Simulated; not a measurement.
Adsorption energy and surface dipole of H on the 1x1 (10-10) surface of wurtzite AlN (cut with top plane Al + N), one in a 2x1 cell, started at the site 'top Al', worked from the runs' numbers; total energies count from the potentials' own zero.

Host crystal: wurtzite AlN, with a band gap (PBE, scalar-relativistic without spin-orbit coupling).

The numbers are results of RPBE, at the PBE geometry (plane waves to 420 eV, PAW), not measurements.

Model: 33-atom slab, 8.9 Å thick at the start under the adsorbate (thin: gaps and levels are the slab's own), 3x4x1 mesh, Fermi-Dirac 0.01 eV, dipole correction, single point; on the structure that PBE left under its start's symmetry; spin-polarised, ending with about 1.0 μB a cell; orders that need a larger cell were not tried, no spin-orbit, no U, no dispersion correction. The program's check for a lower electronic state was not made. It is one chosen start, not shown to be the lowest state of the adsorbate.

```
quantity                                                            value
----------------------------------------------------------  -------------
slab with the adsorbate                                     -14865.332 eV
clean slab, same cell and mesh                              -14850.150 eV
reference, ½ H2(g)                                             -16.036 eV
area of the cell                                                 31.42 Å²
change of the step from the bottom to the top vacuum level       0.945 eV
```

### Question
What is the adsorption energy against this reference?

### Answer
E(slab + adsorbate) − E(slab) − E(reference) = 0.85 eV, so in this state the adsorbate is less stable than in the reference, at a coverage of 3.18 a nm².

### Question
What dipole does adsorption add to the slab along the outward normal (Helmholtz relation, ε₀ = 0.005526 e/(V·Å))?

### Answer
p = −ε₀·A·ΔV = -0.164 e·Å = -0.79 D; its negative end points to the vacuum, which raises the vacuum level.
